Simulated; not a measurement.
Consider CsSnI3 in the cubic perovskite structure (space group Pm-3m, No. 221; a = 6.271 Å). Axes: x, y, z lie along the cube axes.

All numbers come from PBE, without spin-orbit coupling, earlier PAW set.

Strains are applied to the cell and any free atomic positions relax; under stress the whole cell relaxes.

One change was made to it. Results:

The energy rises by 58 meV/atom; the shortest interatomic distance decreases by 0.267 Å, from 3.136 Å to 2.869 Å; the band gap becomes zero (base: 0.45 eV).

Question: What was done to the base?
(A) uniaxial stress, 5 GPa compression along z
(B) uniaxial strain ε_xx = +5.48 %
(C) tensor shear ε_xy = −1.29 %

Answer: A, uniaxial stress, 5 GPa compression along z. For comparison, the band gap in the other runs: uniaxial strain ε_xx = +5.48 % gives 0.45 eV; tensor shear ε_xy = −1.29 % gives 0.43 eV.

Spin-orbit coupling, missing from the scalar runs, can matter with I. Beyond what the load breaks, stability against distortions was not tested. All final runs are without spin polarisation. Many cubic perovskites are stable only at high temperature; tilts and polar distortions were not tested. A zero or small gap of CsSnI3 under uniaxial stress, 5 GPa compression along z can be the functional's error rather than a property of the material.
